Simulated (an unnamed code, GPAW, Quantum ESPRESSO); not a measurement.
**Code comparison for NiB2W2 (Immm, 5 atoms in the cell)**

Self-consistent single point.

```
Ni(BW)2
1.0
   -1.57135     2.23844     3.47838
    1.57135    -2.23844     3.47838
    1.57135     2.23844    -3.47838
Ni B W
1 2 2
Direct
  0.00000   0.00000   0.00000
  0.70381   0.50000   0.20381
  0.29619   0.50000   0.79619
  0.70059   0.20059   0.50000
  0.29941   0.79941   0.50000
```

Shared settings, as the unnamed code writes them: kpoints.mp_grid.grid = 8 8 8; scf.occupations.method = fermi_dirac; scf.occupations.width = 0.1 eV. Potentials and cutoffs stand in the table.

```json
[
 {"code": "GPAW", "model": "PBEsol, GPAW PAW datasets PBEsol (made by gpaw-setup)", "pressure (GPa)": "–", "largest force (eV/Å)": "0.168", "cutoff": "950 eV"},
 {"code": "Quantum ESPRESSO", "model": "PBEsol, SSSP 1.1.2 precision (PBE) pseudopotentials", "pressure (GPa)": "14.64", "largest force (eV/Å)": "0.208", "cutoff": "65 Ry"},
 {"code": "unnamed code", "model": "PBEsol, PAW files made with PBE", "pressure (GPa)": "14.12", "largest force (eV/Å)": "0.195", "cutoff": "default"}
]
```

Size of the force on each atom (eV/Å): Sizes of forces hide their directions.

| code | Ni1 | B2 | B3 | W4 | W5 |
|---|---|---|---|---|---|
| GPAW | 0.000 | 0.046 | 0.046 | 0.168 | 0.168 |
| Quantum ESPRESSO | 0.000 | 0.105 | 0.105 | 0.208 | 0.208 |
| unnamed code | 0.000 | 0.104 | 0.104 | 0.195 | 0.195 |

A dash marks a value that a program does not give, or that is left out as unsure.

On the unnamed code's run: spin-orbit coupling is off. Spin polarisation is off.

The spread over the programs that give each value: pressure within 0.52 GPa; largest force within 0.040 eV/Å.

The unnamed code's pressure is given at a fixed set of plane waves, as the other plane-wave codes print theirs; with its correction for the finite basis it is 14.26 GPa. The pressure of GPAW is left out: its cutoff lies under the one at which its stress was checked.

The starting cell comes from a database of computed structures (which also holds hypothetical and non-ambient phases and stackings), without a prior relaxation at this level. Its lattice was rescaled by a random factor within 2.5 % of one.

Left out of this page: SIESTA (unsound by tests on forces, stress, charge or solver warnings).

Keys are those of the unnamed code.
